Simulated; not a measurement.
# Be₅Au (F-43m, No. 216)

All values below come from revPBE (plane waves, PAW).

Run with plane-wave cutoff 520 eV, scalar-relativistic PAW data made under PBE.

Cell: relaxed at this level.

```json
{
 "equilibrium_volume_per_atom": "9.70 Å³/atom",
 "lattice_parameter_a": "6.151 Å"
}
```

Spin–orbit coupling is not included; it can shift volumes and moduli of such heavy elements.

Computing time: very roughly 5 core-minutes.
